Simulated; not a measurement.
**A series of runs on TiO₂ (P2_1/c, 12 atoms in the cell)**

```
TiO2
1.0
    4.82870     0.00000     0.00000
    0.00000     4.88598     0.00000
   -0.79960     0.00000     4.92053
Ti O
4 8
Cartesian
  1.16327   0.19300   1.02495
  3.26563   2.63599   1.43532
  2.86583   4.69298   3.89558
  0.76347   2.24999   3.48521
  0.06239   1.62068   1.69611
  4.36651   4.06367   0.76416
  3.96671   3.26530   3.22442
 -0.33741   0.82231   4.15637
  1.78782   3.69820   2.35792
  2.64108   1.25521   0.10235
  2.24129   1.18778   2.56261
  1.38802   3.63077   4.81818
```

Base run A: LDA (PW92), default PAW files made with PBE, self-consistent single point.

Its settings: kpoints.mp_grid.grid = 5 5 5; hamiltonian.xc = lda; hamiltonian.pseudopotentials = {kind: paw} (the program's default PAW files); scf.occupations.method = cold; scf.occupations.width = 0.05 eV.

The starting cell was generated: these elements placed on a structure prototype, without a prior relaxation; it need not be a known phase or ordering of this composition. In the base run, with a pressure of about -11 GPa the cell is away from its equilibrium volume at this level. The program's pressure includes its estimate of the finite-basis (Pulay) stress.

ΔF is the free energy per atom less that of run A. 

Run A gave: pressure (GPa) -10.80; largest force (eV/Å) 0.566; gap on the mesh (eV) 2.064; iterations 9.

Runs:
- B: scf.mixing.algorithm, scf.mixing.ndim = anderson, default
- C: scf.mixing.algorithm, scf.mixing.ndim = anderson, 4
- D: scf.mixing.algorithm, scf.mixing.ndim = broyden, default
- E: scf.mixing.algorithm, scf.mixing.ndim = broyden, 2
- F: scf.mixing.algorithm, scf.mixing.ndim = msr1, default
- G: scf.mixing.algorithm, scf.mixing.ndim = msr1, 4

**Question.** Which runs reach the base run's state, and which is quickest in iterations?

**Answer.** Runs B, C, D, E, F, G ended on the same solution as A (within 1 meV/atom). Of these, F is the quickest at 9 iterations, level with A; the others take 10 or 11.

```
run  ΔF (meV/atom)  pressure (GPa)  largest force (eV/Å)  gap on the mesh (eV)  iterations
---  -------------  --------------  --------------------  --------------------  ----------
A             0.00          -10.80                 0.566                 2.064           9
B             0.00          -10.80                 0.566                 2.064          10
C             0.00          -10.80                 0.566                 2.064          11
D             0.00          -10.80                 0.566                 2.064          10
E             0.00          -10.80                 0.567                 2.064          10
F             0.00          -10.80                 0.566                 2.064           9
G             0.00          -10.80                 0.566                 2.064          11
```

Keys are those of the program.
